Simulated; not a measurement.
In interstitial (an ordered model of crystalline InGaZnO4 (ordered Ga and Zn layers) host)

All values below come from PBE, PAW (plane waves to 420 eV). Cell: 189 sites, 3×3×1 repeats of a cell of 21 atoms; final energies on a 2×2×1 Γ-centred mesh. Site at the start: void with 3O nearest, no. 1. Charged cells carry a point-charge image correction with potential alignment at far atoms. Dielectric constants: PBE linear response of the host. Host gap at this level: 1.11 eV. A cell of this size leaves errors of a few tenths of an eV. The semilocal functional narrows the gap, so deep levels can fall outside it. Each state is the lowest found from its start.

The name describes the start; the neighbours show where the atoms ended.

Charges with a result: +3, +2, +1, 0. Others weren't obtained, and one of them could lie lower, also by skipping a charge.

```tsv
charge	moment (μB)	point group	largest move off a lattice site (Å)	neighbours of the last In atom of the defect at the end (Å)	image correction with alignment (eV)
+3†	not spin-polarised	–	0.42	O 2.13, O 2.13, O 2.13, O 2.33, O 2.33, O 2.33	1.13
+2*	quenched	C3v	0.42	O 2.13, O 2.13, O 2.13, O 2.33, O 2.33, O 2.34	–
+1*	not spin-polarised	C3v	0.40	O 2.15, O 2.15, O 2.15, O 2.38, O 2.38, O 2.38	–
0*	quenched	C3v	0.40	O 2.18, O 2.18, O 2.18	–
```

* At this level the carrier isn't localised at the defect: at charge +2 electrons occupy the conduction band; at charge +1 electrons occupy the conduction band; at charge 0 electrons occupy the conduction band. Such a state is shallow or no state of the defect, and this cell gives it no level.

† No level is given: at charge +3 the interstitial is a closed-shell In³⁺ ion with no carriers to localise, and the other charges only put electrons into the conduction band.

Point groups are those of the whole cell at tolerances of 0.03 and 0.1 Å ("near" where only the looser one holds); none is given for charge +3.

Starting moments that weren't kept: charge +2 began with 1 μB and ended with 0.0; charge 0 began with 1 μB and ended with 0.0.

Not the lowest form: the same atoms on another site or from another start ended lower, by 1.42 eV at charge +3.

Flagged in the runs: a doubtful potential alignment, a host whose relaxation on this sampling wasn't shown to rest, a strain field that reaches the edge of the cell.
